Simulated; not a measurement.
The reference is CdS in the zinc blende structure (space group F-43m, No. 216; a = 5.878 Å).

Now apply this change: 0.0254 electrons added to each cell, a density of 5.0×10^20 cm⁻³, with a uniform compensating background at fixed cell and a 300 K Fermi–Dirac width.

Calculations: r2SCAN (PAW; 500 eV plane waves; spin-orbit coupling left out).

Base, band edges from the VBM (valence, conduction): X -1.84, 3.89; W -2.16, 5.73; L -0.73, 3.44; Γ 0.00, 1.54; K -1.49, 4.61; U -1.49, 4.61 eV.

Q: Give the band edges at the high-symmetry points of the new zone, measured from its valence-band maximum.

A: 
```tsv
point	valence edge (eV)	conduction edge (eV)
Γ	0.00	1.53
X	-1.84	3.87
U	-1.49	4.59
K	-1.49	4.59
L	-0.73	3.43
W	-2.17	5.71
```

The gap is 1.53 eV, direct at Γ.

Carriers are added with a uniform compensating background; total energy and stress of such cells depend on the potential's zero and are not compared; many-body gap narrowing is missing at this level. No phonon test of stability was made.
